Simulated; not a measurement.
MoSe2 on MoSe2 (MoSe2 trigonal-prismatic (1H)), space group P321.

```xyz
78
Lattice="11.8344 0.0000 0.0000 -5.9172 10.2489 0.0000 0.0000 0.0000 27.9300" Properties=species:S:1:pos:R:3 pbc="T T T"
Se     1.8207     0.5293     8.9609
Se     0.9125     3.6770     8.9600
Se     0.0000     6.8326     8.9569
Se    -0.9095     9.9839     8.9635
Se     4.0968     2.8908     8.9601
Se     3.1839     6.0446     8.9635
Se     2.2766     9.2006     8.9600
Se     7.2826     2.1025     8.9601
Se     6.3723     5.2556     8.9601
Se     5.4653     8.4075     8.9609
Se    10.4657     1.3121     8.9609
Se    -2.2744     4.4693     8.9635
Se    -3.1891     7.6202     8.9600
Mo     0.4506     1.8405    10.6360
Mo    -0.4466     4.9947    10.6346
Mo    -1.3684     8.1383    10.6346
Mo     3.6417     1.0536    10.6367
Mo     2.7307     4.2005    10.6385
Mo     1.8150     7.3648    10.6346
Mo     6.8314     0.2646    10.6385
Mo     5.9172     3.4163    10.6342
Mo     5.0088     6.5683    10.6367
Mo     4.0981     9.7189    10.6360
Mo     9.1011     2.6270    10.6367
Mo     8.1896     5.7838    10.6385
Mo    -4.5486     8.9385    10.6360
Se     1.8193     0.5364    12.3091
Se     0.9106     3.6729    12.3151
Se     0.0000     6.8326    12.3179
Se    -0.9113     9.9748    12.2974
Se     4.1044     2.8910    12.3149
Se     3.1769     6.0507    12.2974
Se     2.2811     9.2011    12.3151
Se     7.2786     2.1090    12.3149
Se     6.3687     5.2490    12.3149
Se     5.4721     8.4052    12.3091
Se    10.4603     1.3073    12.3091
Se    -2.2656     4.4723    12.2974
Se    -3.1917     7.6239    12.3151
Se    -1.8128     7.3580    15.6151
Se     0.4515     5.0000    15.6151
Se     1.3614     8.1399    15.6151
Se    -4.0980     9.7125    15.6209
Se     2.7255     2.6250    15.6149
Se     3.6517     5.7766    15.6326
Se     4.5431     8.9416    15.6209
Se     5.0059     0.2741    15.6326
Se     5.9172     3.4163    15.6121
Se     6.8278     6.5761    15.6149
Se     8.1984     1.0478    15.6149
Se     9.0941     4.1982    15.6326
Se    -0.4451     1.8437    15.6209
Mo    -2.2755     9.1953    17.2933
Mo     0.0000     6.8326    17.2958
Mo     0.9141     9.9843    17.2915
Mo     1.3686     1.3104    17.2940
Mo     2.2724     4.4651    17.2915
Mo     3.1839     7.6219    17.2933
Mo    10.0153     0.5300    17.2940
Mo     4.5488     2.1106    17.2954
Mo     5.4706     5.2542    17.2954
Mo     6.3678     8.4085    17.2940
Mo     7.7322     2.8841    17.2954
Mo    -3.1865     6.0484    17.2915
Mo    -0.9084     3.6806    17.2933
Se    -1.8204     7.3582    18.9699
Se     0.4551     4.9933    18.9699
Se     1.3653     8.1464    18.9699
Se    -4.0966     9.7196    18.9691
Se     2.7282     2.6287    18.9700
Se     3.6429     5.7796    18.9665
Se     4.5485     8.9369    18.9691
Se     5.0077     0.2650    18.9665
Se     5.9172     3.4163    18.9731
Se     6.8297     6.5719    18.9700
Se     8.1938     1.0483    18.9700
Se     9.1011     4.2043    18.9665
Se    -0.4519     1.8414    18.9691
```

Calculation: PBE+D3(BJ) (plane waves to 420 eV, PAW). Scalar-relativistic, without spin–orbit coupling; the runs are not spin-polarised; PBE gaps are too small against experiment. Its k-point mesh 3×3×1, Fermi–Dirac width 0.01 eV. A dipole correction is on.

Problem. List the levels next to the gap at Γ of this cell's own (folded) zone, from the top of the valence band (the table ends after a fixed count of bands, which can cut a degenerate set).

Solution. 
```tsv
band	E − E_v (eV)
v4	-0.344
v3	-0.344
v2	-0.336
v1	0.000
c1	1.427
c2	1.433
c3	1.443
c4	1.443
```
